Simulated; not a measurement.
Adsorption energy and surface dipole of N on the 1x1 (100) surface of rock-salt TiC (cut with top plane C + Ti), one in a 2x2 cell, started at the site 'bridge C-Ti (span 2.2 Å)', worked from the runs' numbers; total energies count from the potentials' own zero.

These are RPBE, at the PBE geometry (plane waves to 420 eV, PAW) values and carry that method's errors.

Model: 33-atom slab, 6.6 Å thick at the start under the adsorbate (thin: gaps and levels are the slab's own), 5x5x1 mesh, Fermi-Dirac 0.1 eV, dipole correction, single point; on the structure that PBE left under its start's symmetry; no spin, no spin-orbit, no U, no dispersion correction. At the end it is bonded to C (1.23 Å) and one Ti (2.08 Å); the next two Ti are 2.76 Å away. In PBE it is, or lies within 0.03 eV of, the lowest of the starts that converged; the order may differ at this level.

| quantity | value |
|---|---|
| slab with the adsorbate | -44504.486 eV |
| clean slab, same cell and mesh | -44118.918 eV |
| reference, ½ N2(g) | -385.754 eV |
| area of the cell | 37.55 Å² |
| change of the step from the bottom to the top vacuum level | 0.257 eV |

Problem. What is the adsorption energy against this reference?

Solution. E(slab + adsorbate) − E(slab) − E(reference) = 0.19 eV, so in this state the adsorbate is less stable than in the reference, at a coverage of 2.66 a nm².

Problem. What dipole does adsorption add to the slab along the outward normal (Helmholtz relation, ε₀ = 0.005526 e/(V·Å))?

Solution. p = −ε₀·A·ΔV = -0.053 e·Å = -0.26 D; its negative end points to the vacuum, which raises the vacuum level.
